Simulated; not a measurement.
**A computed series for C: response to strain**

Take C in the graphite type structure (space group P6_3/mmc, No. 194; a = 2.4583 Å, c = 6.5635 Å; layered, stacked along the Cartesian z axis) as the base. Axes: x lies along a and z along c of the hexagonal cell.

Strains are applied to the cell and any free atomic positions relax; under stress the whole cell relaxes.

Levels (PAW): PBEsol-D3(BJ) (420 eV, no spin-orbit coupling); r2SCAN (500 eV, no SOC); PBEsol+SOC (420 eV, spin-orbit coupling included).

Band gaps by level, all at the geometries relaxed with PBEsol-D3(BJ):

```csv
case,PBEsol-D3(BJ),r2SCAN,PBEsol+SOC
base,zero,zero,zero
isotropic strain +2.63 %,zero,zero,zero
uniaxial strain ε_yy = +2.13 %,under 0.05 eV,under 0.05 eV,under 0.05 eV
"uniaxial stress, 2 GPa tension along z",zero,zero,zero
```

Single points use the geometry relaxed with PBEsol-D3(BJ). The Γ-centred 15×15×5 mesh contains the K point, where the bands of the hexagonal cell touch. Strain along y moves the touching points off K and between mesh points, so the small gap in that row is an artefact of the mesh, not a gap opened by strain. The spin-orbit shifts are approximate. Stability under load was not tested beyond the relaxation. The r2SCAN and PBEsol+SOC runs include no dispersion term, though the crystal is layered; the relaxations with PBEsol-D3(BJ) do. Graphite is a semimetal, and it stays one in all these cases, even under the tension along z, which stretches c to 7.40 Å.
